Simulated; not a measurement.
Al on the Si site (Al_Si) in alpha quartz

Method: PBE, PAW (plane waves to 420 eV). The supercell holds 72 host sites (2×2×2 repeats of the unit cell), with a 2×2×2 Γ-centred k-point sampling for the final energies. Site at the start: the Si site. Energies of charged states are corrected for periodic images (point charge plus alignment at distant sites). Dielectric constants: PBE linear response of the host. Host gap at this level: 5.68 eV. A cell of this size leaves errors of a few tenths of an eV. The semilocal functional narrows the gap, so deep levels can fall outside it. Spin–orbit coupling is left out. Each state is the lowest found from its start.

Formation energies E_f are given with the Fermi level at the valence-band maximum. Chemical conditions: O-rich (Δμ(Si) = -8.33 eV, Δμ(Al) = -7.45 eV, bounded by corundum; only phases computed here count, gases as isolated molecules at 0 K); Si-rich (Δμ(Si) = 0.00 eV, Δμ(Al) = -1.20 eV, bounded by corundum; only phases computed here count, gases as isolated molecules at 0 K). Reference phases: Al: fcc Al, Si: silicon.

| charge | moment (μB) | point group | largest move off a lattice site (Å) | image correction with alignment (eV) | E_f, O-rich (eV) | E_f, Si-rich (eV) |
|---|---|---|---|---|---|---|
| +1† | not spin-polarised | – | 0.15 | 0.16 | – | – |
| 0 | 1.0 | C2 | 0.19 | 0.00 | 1.56 | 3.65 |
| −1 | not spin-polarised | C2 | 0.21 | 0.42 | 2.30 | 4.38 |

† Not settled in this cell, so no level is given: charge +1: a level filled in part, carriers not clearly localised, no spin-polarised start tried, level within 0.1 eV of a band edge or past it.

Point groups are those of the whole cell at tolerances of 0.03 and 0.1 Å ("near" where only the looser one holds); none is given for unsettled states.

Transition levels above the valence-band maximum: ε(0/−1) = 0.73 eV. With a charge missing or unsettled, these needn't be thermodynamic levels. In the neutral state the four Al–O distances stay nearly equal (1.74 to 1.75 Å): PBE spreads the hole over the oxygens around Al, whereas in real quartz at low temperature it sits on one of them, next to a lengthened Al–O bond. This known failure of semilocal functionals makes the acceptor level too shallow.

Flagged in the runs: a doubtful potential alignment, a host whose relaxation on this sampling wasn't shown to rest, a strain field that reaches the edge of the cell.

All states together cost roughly 80 core-minutes.
